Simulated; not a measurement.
Functionals compared on NH2 on the 1x1 (100) surface of rock-salt TiC (cut with top plane C + Ti), one in a 2x2 cell, started at the site 'bridge C-Ti (span 2.2 Å)', in the program (plane waves, PAW). The structure was relaxed with PBE; the other rows are single points on it, each with its references at the same level. Cutoff 420 eV (500 eV for r2SCAN).

Host crystal: rock-salt TiC, a metal or without a clear band gap (PBE).

Slab: 35 atoms, 6.6 Å thick at the start under the adsorbate (thin: gaps and levels are the slab's own); k 5x5x1, smearing 0.1 eV, dipole-corrected; 16 atoms held, the rest relaxed; no symmetry held; no spin, no spin-orbit, no U, no dispersion correction. At the end it is bonded to 2 Ti. In PBE it is, or lies within 0.03 eV of, the lowest of the starts that converged. These notes are the PBE run's. Adsorption energies are against NH3(g) − ½ H2(g). A negative adsorption energy means that the adsorbate is more stable on the surface than in its reference.

| functional | adsorption energy (eV) | work function of the top face (eV) | change of the work function (eV) | rough cost of the single point |
|---|---|---|---|---|
| PBE | 0.97 | 4.08 | -0.37 | – |
| RPBE | … | … | … | about 2.3 core-minutes (a rough figure) |
| r2SCAN | 0.85 | 4.18 | -0.33 | around 5 core-minutes (rough) |

Question: Fill in the missing entries.

Answer: 
- RPBE, adsorption energy (eV): 1.20
- RPBE, work function of the top face (eV): 3.96
- RPBE, change of the work function (eV): -0.33

The program is an electronic-structure code.
